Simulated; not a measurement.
Defect migration in RbAlF4 (P4/mbm): interstitial H, charge state +1. Level of theory: PBE, PAW (plane waves to 420 eV).

Settings: 96 host sites, the relaxed PBE lattice, the Γ point alone, smearing 0.01 eV, spin-restricted, no image-charge correction. No zero-point or tunnelling terms. The charge state is imposed; whether it is stable for some Fermi level was not computed. Sites that were not tried may lie lower.

Barriers: single points on a 2×2×2 k-point mesh shifted by half a step at the bands' geometries.

Relaxed starting cell (atoms counted from 1):

```yaml
crystal:
  lattice:
    - [10.44616, 0.00000, 0.00000]
    - [0.00000, 10.44616, 0.00000]
    - [0.00000, 0.00000, 12.83339]
  atoms:
    - { symbol: Rb, position: [0.26145, 0.98915, 0.28235] }
    - { symbol: Rb, position: [0.25137, 0.99922, 0.74866] }
    - { symbol: Rb, position: [0.25171, 0.50425, 0.24472] }
    - { symbol: Rb, position: [0.25031, 0.50378, 0.73717] }
    - { symbol: Rb, position: [0.74641, 0.99891, 0.24469] }
    - { symbol: Rb, position: [0.74683, 0.00030, 0.73715] }
    - { symbol: Rb, position: [0.74941, 0.50121, 0.25531] }
    - { symbol: Rb, position: [0.74959, 0.50102, 0.76018] }
    - { symbol: Rb, position: [0.98955, 0.26110, 0.28673] }
    - { symbol: Rb, position: [0.00013, 0.25045, 0.75293] }
    - { symbol: Rb, position: [0.99956, 0.74609, 0.24121] }
    - { symbol: Rb, position: [0.99996, 0.74652, 0.73397] }
    - { symbol: Rb, position: [0.50455, 0.25107, 0.24119] }
    - { symbol: Rb, position: [0.50407, 0.25063, 0.73400] }
    - { symbol: Rb, position: [0.50261, 0.74806, 0.26029] }
    - { symbol: Rb, position: [0.50090, 0.74970, 0.76312] }
    - { symbol: Al, position: [0.25061, 0.25005, 0.98310] }
    - { symbol: Al, position: [0.25114, 0.25078, 0.49492] }
    - { symbol: Al, position: [0.25071, 0.75000, 0.00031] }
    - { symbol: Al, position: [0.25130, 0.74870, 0.49998] }
    - { symbol: Al, position: [0.75062, 0.25007, 0.00028] }
    - { symbol: Al, position: [0.74925, 0.25057, 0.50010] }
    - { symbol: Al, position: [0.75191, 0.75066, 0.00583] }
    - { symbol: Al, position: [0.75037, 0.74945, 0.50231] }
    - { symbol: Al, position: [0.00054, 0.99997, 0.98308] }
    - { symbol: Al, position: [0.99988, 0.99952, 0.49488] }
    - { symbol: Al, position: [0.00053, 0.49996, 0.00029] }
    - { symbol: Al, position: [0.00007, 0.50139, 0.50011] }
    - { symbol: Al, position: [0.50057, 0.99988, 0.00030] }
    - { symbol: Al, position: [0.50194, 0.99935, 0.49996] }
    - { symbol: Al, position: [0.49991, 0.49867, 0.00587] }
    - { symbol: Al, position: [0.50120, 0.50028, 0.50235] }
    - { symbol: F, position: [0.20200, 0.20464, 0.12442] }
    - { symbol: F, position: [0.23752, 0.24011, 0.63222] }
    - { symbol: F, position: [0.25436, 0.76188, 0.13878] }
    - { symbol: F, position: [0.25952, 0.76128, 0.63774] }
    - { symbol: F, position: [0.76933, 0.24884, 0.13827] }
    - { symbol: F, position: [0.76631, 0.25653, 0.63762] }
    - { symbol: F, position: [0.73974, 0.74405, 0.14368] }
    - { symbol: F, position: [0.74199, 0.74644, 0.64129] }
    - { symbol: F, position: [0.26259, 0.25945, 0.35504] }
    - { symbol: F, position: [0.27513, 0.27134, 0.84997] }
    - { symbol: F, position: [0.24266, 0.73682, 0.36149] }
    - { symbol: F, position: [0.24310, 0.74161, 0.86219] }
    - { symbol: F, position: [0.73307, 0.24460, 0.36177] }
    - { symbol: F, position: [0.73628, 0.24824, 0.86243] }
    - { symbol: F, position: [0.75907, 0.75303, 0.36375] }
    - { symbol: F, position: [0.76819, 0.76271, 0.86944] }
    - { symbol: F, position: [0.99123, 0.98810, 0.35500] }
    - { symbol: F, position: [0.97929, 0.97547, 0.84993] }
    - { symbol: F, position: [0.00609, 0.51755, 0.36178] }
    - { symbol: F, position: [0.00240, 0.51427, 0.86244] }
    - { symbol: F, position: [0.51378, 0.00805, 0.36147] }
    - { symbol: F, position: [0.50890, 0.00756, 0.86219] }
    - { symbol: F, position: [0.49757, 0.49161, 0.36379] }
    - { symbol: F, position: [0.48780, 0.48236, 0.86950] }
    - { symbol: F, position: [0.04586, 0.04848, 0.12436] }
    - { symbol: F, position: [0.01052, 0.01312, 0.63218] }
    - { symbol: F, position: [0.00170, 0.48128, 0.13828] }
    - { symbol: F, position: [0.99407, 0.48433, 0.63763] }
    - { symbol: F, position: [0.48875, 0.99618, 0.13877] }
    - { symbol: F, position: [0.48941, 0.99106, 0.63773] }
    - { symbol: F, position: [0.50656, 0.51084, 0.14372] }
    - { symbol: F, position: [0.50427, 0.50866, 0.64133] }
    - { symbol: F, position: [0.11590, 0.36098, 0.98775] }
    - { symbol: F, position: [0.11022, 0.36064, 0.48928] }
    - { symbol: F, position: [0.11490, 0.86991, 0.99881] }
    - { symbol: F, position: [0.11147, 0.86044, 0.49715] }
    - { symbol: F, position: [0.61312, 0.36275, 0.01290] }
    - { symbol: F, position: [0.60971, 0.35923, 0.50849] }
    - { symbol: F, position: [0.61788, 0.86595, 0.00254] }
    - { symbol: F, position: [0.61046, 0.85919, 0.49894] }
    - { symbol: F, position: [0.38063, 0.13567, 0.99889] }
    - { symbol: F, position: [0.39021, 0.13918, 0.49721] }
    - { symbol: F, position: [0.38465, 0.63271, 0.00263] }
    - { symbol: F, position: [0.39146, 0.64019, 0.49903] }
    - { symbol: F, position: [0.88958, 0.13468, 0.98768] }
    - { symbol: F, position: [0.89001, 0.14044, 0.48923] }
    - { symbol: F, position: [0.88783, 0.63746, 0.01286] }
    - { symbol: F, position: [0.89142, 0.64094, 0.50848] }
    - { symbol: F, position: [0.13576, 0.11484, 0.95044] }
    - { symbol: F, position: [0.13987, 0.11079, 0.47699] }
    - { symbol: F, position: [0.13606, 0.61442, 0.01260] }
    - { symbol: F, position: [0.14103, 0.60964, 0.51512] }
    - { symbol: F, position: [0.63614, 0.11454, 0.01258] }
    - { symbol: F, position: [0.64101, 0.10961, 0.51510] }
    - { symbol: F, position: [0.63656, 0.61402, 0.99011] }
    - { symbol: F, position: [0.64192, 0.60873, 0.49395] }
    - { symbol: F, position: [0.35771, 0.37695, 0.02941] }
    - { symbol: F, position: [0.35999, 0.39005, 0.50998] }
    - { symbol: F, position: [0.36677, 0.88381, 0.98849] }
    - { symbol: F, position: [0.36098, 0.88967, 0.48421] }
    - { symbol: F, position: [0.86328, 0.38730, 0.98927] }
    - { symbol: F, position: [0.86043, 0.39021, 0.48344] }
    - { symbol: F, position: [0.87360, 0.89286, 0.02931] }
    - { symbol: F, position: [0.86060, 0.89066, 0.50990] }
    - { symbol: H, position: [0.12373, 0.12685, 0.12067] }
```
Cell charge +1.

End state 1 differs by these moves (Å; atoms that move under 0.15 Å are left out):

```csv
atom,element,Δx,Δy,Δz
1,Rb,0.09,0.12,-0.35
5,Rb,-0.16,0.02,0.02
9,Rb,0.11,0.11,-0.23
11,Rb,0.01,-0.16,-0.10
17,Al,-0.01,-0.01,0.25
33,F,0.38,0.49,0.20
35,F,0.12,-0.11,0.00
42,F,-0.20,-0.31,0.18
44,F,-0.15,0.13,0.03
46,F,0.11,-0.11,0.02
50,F,0.20,0.13,0.07
56,F,0.10,0.05,-0.14
57,F,-0.44,-0.34,0.68
67,F,-0.08,-0.03,0.26
73,F,0.07,0.02,0.17
75,F,0.04,0.06,-0.20
77,F,0.04,-0.03,0.22
81,F,-0.02,-0.09,0.68
89,F,0.03,0.12,-0.30
97,H,-1.29,-1.32,1.76
```

Task: Predict the forward and backward barriers to end state 1 from PBE, PAW.

Result: forward 0.89 eV, backward 0.61 eV; at the saddle point atom 97 has neighbours F at 0.94, F at 2.15 Å. The saddle point's order was not checked.

End state 2 differs by these moves (Å; atoms that move under 0.25 Å are left out):

| atom | element | Δx | Δy | Δz |
|---|---|---|---|---|
| 1 | Rb | -0.09 | 0.09 | -0.36 |
| 9 | Rb | 0.12 | -0.12 | -0.25 |
| 10 | Rb | 0.01 | -0.01 | -0.25 |
| 17 | Al | 0.10 | -0.10 | 0.22 |
| 25 | Al | 0.10 | -0.11 | 0.22 |
| 33 | F | 0.48 | 0.44 | 0.16 |
| 42 | F | -0.30 | -0.24 | 0.17 |
| 50 | F | 0.24 | 0.29 | 0.17 |
| 57 | F | -0.45 | -0.47 | 0.15 |
| 65 | F | -0.38 | -0.34 | 0.17 |
| 67 | F | -0.11 | -0.25 | 0.01 |
| 73 | F | 0.25 | 0.11 | 0.00 |
| 77 | F | 0.34 | 0.38 | 0.16 |
| 79 | F | 0.09 | 0.17 | -0.18 |
| 81 | F | 0.23 | -0.23 | 0.63 |
| 82 | F | 0.03 | -0.03 | 0.29 |
| 83 | F | 0.10 | -0.19 | -0.16 |
| 85 | F | 0.19 | -0.10 | -0.15 |
| 89 | F | -0.11 | 0.18 | -0.37 |
| 93 | F | -0.20 | 0.20 | 0.14 |
| 95 | F | -0.18 | 0.11 | -0.38 |
| 97 | H | -1.29 | 1.28 | -1.54 |

Task: Estimate the forward and backward barriers to end state 2 that PBE, PAW returns for this input.

Result: forward 1.04 eV, backward 0.73 eV; at the saddle point atom 97 has neighbours F at 0.97, 2 F at 2.09, F at 2.10, F at 2.16 Å. The saddle point's order was not checked.
